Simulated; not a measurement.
Base system: CdSe in the zinc blende structure (space group F-43m, No. 216).

Calculations: PBEsol/PAW, no spin-orbit coupling, earlier PAW set.

Measured: band gap 1.77 eV (0 K or low temperature; as listed in arXiv:1206.3780); lattice parameter a 6.077 Å (room temperature; as listed in arXiv:1206.3780).

**Question.** What do the calculations give for these quantities, and how do they miss?

**Answer.** 
```csv
level,band gap,lattice parameter a
PBEsol,0.48 eV,6.082 Å
```

Computed minus measured — band gap: PBEsol -1.29 eV; lattice parameter a: PBEsol +0.1 %. Measured values not marked as corrected hold thermal and zero-point effects that the static-lattice runs lack. A measured gap can be an optical one, lowered by exciton binding. Levels without spin-orbit coupling miss its lowering of the gap, often about a third of the valence-band splitting.

Gaps are Kohn–Sham eigenvalue differences; semilocal functionals usually give less than the measured gap. Stability against distortions was not tested.
